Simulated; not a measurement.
Start of a relaxation of (Hf,La)(O,F)O alloy cell HfLa3F3O5 (polar orthorhombic (Pca2_1) start), prepared with a machine-learned potential:

```yaml
crystal:
  lattice:
    - [-0.19960, 5.72859, 5.64974]
    - [0.08649, -5.69934, 5.62080]
    - [5.89448, -5.86299, -0.07356]
  atoms:
    - { symbol: La, position: [0.24453, 0.97328, 0.00765] }
    - { symbol: La, position: [0.74214, 0.48624, 0.99429] }
    - { symbol: La, position: [0.21129, 0.51982, 0.99267] }
    - { symbol: Hf, position: [0.71189, 0.00395, 0.00812] }
    - { symbol: Hf, position: [0.76698, 0.97080, 0.46402] }
    - { symbol: La, position: [0.23087, 0.49586, 0.47315] }
    - { symbol: La, position: [0.72254, 0.49236, 0.51650] }
    - { symbol: La, position: [0.25359, 0.00547, 0.53504] }
    - { symbol: F, position: [0.43694, 0.99930, 0.36235] }
    - { symbol: F, position: [0.89300, 0.45345, 0.36460] }
    - { symbol: F, position: [0.32986, 0.62790, 0.71100] }
    - { symbol: F, position: [0.74797, 0.14224, 0.58680] }
    - { symbol: F, position: [0.54227, 0.30208, 0.15316] }
    - { symbol: O, position: [0.01094, 0.87978, 0.14555] }
    - { symbol: F, position: [0.10055, 0.33254, 0.82070] }
    - { symbol: O, position: [0.62177, 0.82375, 0.88930] }
    - { symbol: O, position: [0.82672, 0.66551, 0.70767] }
    - { symbol: O, position: [0.34619, 0.14127, 0.75479] }
    - { symbol: O, position: [0.87247, 0.08597, 0.27039] }
    - { symbol: O, position: [0.36817, 0.61143, 0.25513] }
    - { symbol: O, position: [0.08298, 0.88294, 0.73076] }
    - { symbol: O, position: [0.63918, 0.32082, 0.78135] }
    - { symbol: O, position: [0.63568, 0.86805, 0.24187] }
    - { symbol: O, position: [0.11349, 0.36722, 0.23315] }
```

These are r2SCAN (plane waves to 500 eV, PAW) values and carry that method's errors. Spin–orbit coupling is left out. Its k-point mesh 4×4×4, Fermi–Dirac width 0.01 eV.

Held fixed: nothing of the cell; free forces relaxed under 0.03 eV/Å.

**Question.** What does it relax into, and how much energy is released?

**Answer.** The energy falls by 0.253 eV, and the end has space group P1.

```yaml
crystal:
  lattice:
    - [-0.20751, 5.78092, 5.61640]
    - [-0.14735, -5.74032, 5.56801]
    - [5.68915, -5.79926, -0.20757]
  atoms:
    - { symbol: La, position: [0.22283, 0.96529, 0.99774] }
    - { symbol: La, position: [0.73821, 0.48516, 0.99534] }
    - { symbol: La, position: [0.20744, 0.49892, 0.99647] }
    - { symbol: Hf, position: [0.70573, 0.99860, 0.00388] }
    - { symbol: Hf, position: [0.76903, 0.94515, 0.48449] }
    - { symbol: La, position: [0.24747, 0.46132, 0.50113] }
    - { symbol: La, position: [0.71184, 0.48333, 0.49903] }
    - { symbol: La, position: [0.23132, 0.98861, 0.51058] }
    - { symbol: F, position: [0.43802, 0.05782, 0.31734] }
    - { symbol: F, position: [0.88968, 0.52410, 0.32606] }
    - { symbol: F, position: [0.34261, 0.60692, 0.72876] }
    - { symbol: F, position: [0.81815, 0.10903, 0.64372] }
    - { symbol: F, position: [0.57013, 0.39724, 0.19854] }
    - { symbol: O, position: [0.02522, 0.90614, 0.17602] }
    - { symbol: F, position: [0.09999, 0.33363, 0.79259] }
    - { symbol: O, position: [0.61898, 0.84613, 0.84627] }
    - { symbol: O, position: [0.81771, 0.64670, 0.71292] }
    - { symbol: O, position: [0.34243, 0.11844, 0.76238] }
    - { symbol: O, position: [0.82687, 0.11440, 0.25700] }
    - { symbol: O, position: [0.34903, 0.61571, 0.25322] }
    - { symbol: O, position: [0.09102, 0.84799, 0.73127] }
    - { symbol: O, position: [0.63524, 0.30704, 0.77513] }
    - { symbol: O, position: [0.64169, 0.84897, 0.24996] }
    - { symbol: O, position: [0.11137, 0.34535, 0.24016] }
```
